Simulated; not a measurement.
Take CoAs$_{3}$ (space group Im-3, No. 204; a = 8.151 Å; non-magnetic) as the base. Axes: x, y, z lie along the cube axes.

Level of theory: PBEsol, PAW, cutoff 420 eV, no spin-orbit coupling.

It is then changed as follows: the cell is scaled by 1.0211 in all directions; the atoms relax in the strained cell.

Q: Predict the stress tensor and what it implies for the stiffness.

A: Stress of the strained cell less that of the base (GPa, compression positive):
```
   -7.0     0.0     0.0
    0.0    -7.0     0.0
    0.0     0.0    -7.0
```

Then B = −ΔP/(ΔV/V₀) with ΔV/V₀ = 0.0646 gives secant stiffness values (nonlinear terms included at this strain): B ≈ 108 GPa.

As a check, the harmonic strain energy −½ V₀ Δσ:ε is 23 meV/atom; the computed energy rise is 25 meV/atom.

Stability against distortions was not tested. Seeded moments were not kept for the base. The final runs are not spin-polarised.
